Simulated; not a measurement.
Start of a relaxation of rock-salt TiC (1 1 1) on wurtzite AlN (0 0 1) (film strained to the substrate, started from cuts of the bulks and a machine-learned relaxation; slabs Al6N6 and C4Ti4, which can lie off the formulas), prepared with a machine-learned potential:

```xyz
20
Lattice="3.1303 0.0000 -0.0258 1.5651 2.7109 0.0319 -1.2582 0.4301 25.2502" Properties=species:S:1:pos:R:3 pbc="T T T"
Al     1.3175     1.1014     1.3975
Al     2.9989     1.9408     3.9083
N      1.4239     1.0479     3.2701
N      2.8681     2.0215     0.7137
Al     1.4764     1.0034     6.4103
Al     3.0489     1.8730     8.9112
N      1.4794     0.9792     8.2915
N      3.0350     1.9173     5.7809
Al     1.4762     0.9253    11.4209
Al     3.0335     1.7879    13.9823
N      1.4651     0.8949    13.2985
N      3.0385     1.8391    10.7992
C      3.0052     1.7434    15.9556
C      1.4613     2.6048    18.3755
C      1.4947     0.7481    20.7929
C     -0.0275     1.5986    23.2956
Ti     1.4456     0.8238    16.9772
Ti    -0.0941     1.6813    19.5137
Ti     1.5123     2.5317    21.9707
Ti     1.5483     0.6752    24.3114
```

The numbers are results of PBE (plane waves to 420 eV, PAW), not measurements. No spin–orbit coupling; the runs are not spin-polarised. Its k-point mesh 11×11×1, Fermi–Dirac width 0.05 eV.

Held fixed: cell quantities a, b, gamma; free forces relaxed under 0.04 eV/Å.

Q: What does it relax into, and how much energy is released?

A: The energy falls by 0.073 eV, and the end has space group P1.

```xyz
20
Lattice="3.1302 0.0001 -0.0322 1.5651 2.7109 0.0317 -1.3087 0.4558 25.3541" Properties=species:S:1:pos:R:3 pbc="T T T"
Al     1.3213     1.1087     1.4057
Al     2.9141     1.9678     3.9248
N      1.3422     1.0754     3.2843
N      2.8794     2.0245     0.7196
Al     1.3759     1.0196     6.4514
Al     2.9674     1.8788     8.9777
N      1.3956     0.9864     8.3329
N      2.9343     1.9347     5.8066
Al     1.4280     0.9305    11.5041
Al     3.0179     1.7893    14.0421
N      1.4461     0.8971    13.3873
N      2.9867     1.8455    10.8591
C      3.0313     1.7533    16.0406
C      1.4893     2.6152    18.4199
C      1.5139     0.7651    20.8161
C     -0.0250     1.6243    23.3575
Ti     1.4764     0.8318    17.0461
Ti    -0.0639     1.6908    19.5922
Ti     1.5260     2.5515    22.0197
Ti     1.5504     0.7028    24.3424
```
